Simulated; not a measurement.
The reference is PbTe in the rock salt structure (space group Fm-3m, No. 225; a = 6.442 Å).

Perturbation: every lattice vector is stretched by 5.08 %; the atoms relax in the strained cell.

Levels (PAW): PBEsol (420 eV, spin-orbit coupling left out); r2SCAN (500 eV, no spin-orbit coupling); HSE06 (420 eV, no SOC).

At the geometry relaxed with PBEsol, these levels gave the following band gaps, in shuffled order: (a) 1.26 eV, (b) 1.40 eV, (c) 0.90 eV.

Task: Match each gap to its level.

Result: (a) r2SCAN; (b) HSE06; (c) PBEsol.

Single points use the geometry relaxed with PBEsol. HSE06 gaps are upper bounds (no full band path). Spin-orbit coupling, missing from the scalar runs, can matter with Pb and Te. No phonon test of stability was made.
